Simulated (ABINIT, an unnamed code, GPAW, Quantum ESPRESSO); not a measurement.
One structure in several programs: MgSe (F-43m, 2 atoms in the cell)

Self-consistent single point.

```yaml
crystal:
  lattice:
    - [0.00000, 2.96893, 2.96893]
    - [2.96893, 0.00000, 2.96893]
    - [2.96893, 2.96893, 0.00000]
  atoms:
    - { symbol: Mg, position: [0.00000, 0.00000, 0.00000] }
    - { symbol: Se, position: [0.25000, 0.25000, 0.25000] }
```

Shared settings, as the unnamed code writes them: kpoints.mp_grid.grid = 1 1 1; scf.occupations.method = fixed. Potentials and cutoffs stand in the table.

| code | model | pressure (GPa) | cutoff |
|---|---|---|---|
| GPAW | PBEsol, GPAW PAW datasets PBEsol (made by gpaw-setup) | 20.67 | 850 eV |
| ABINIT | PBEsol, norm-conserving pseudopotentials (PseudoDojo nc-sr-04 PBEsol standard) | 20.59 | 43 Ha |
| unnamed code | PBEsol, PAW files made with PBE | 20.42 | 420 eV |
| Quantum ESPRESSO | PBEsol, PseudoDojo standard norm-conserving (PBESOL) pseudopotentials | 20.60 | 90 Ry |

The spread over the programs that give each value: pressure within 0.25 GPa.

The unnamed code's pressure is given at a fixed set of plane waves, as the other plane-wave codes print theirs.

On the base mesh (7 7 7) the same programs gave: the unnamed code pressure -0.03 GPa, gap on the mesh 2.518 eV; Quantum ESPRESSO pressure -0.05 GPa, gap on the mesh 2.512 eV; ABINIT pressure -0.01 GPa; GPAW pressure 0.04 GPa.

The values differ from the base mesh's, so the mesh still matters here: the table compares the programs at equal settings.

The starting cell comes from a database of computed structures (which also holds hypothetical and non-ambient phases and stackings), without a prior relaxation at this level.

Left out of this page: CP2K (on another mesh); Elk (not drawn, or without a comparable value); FLEUR (with a known weakness of the program); SIESTA (unsound by tests on forces, stress, charge or solver warnings).

Keys are those of the unnamed code.
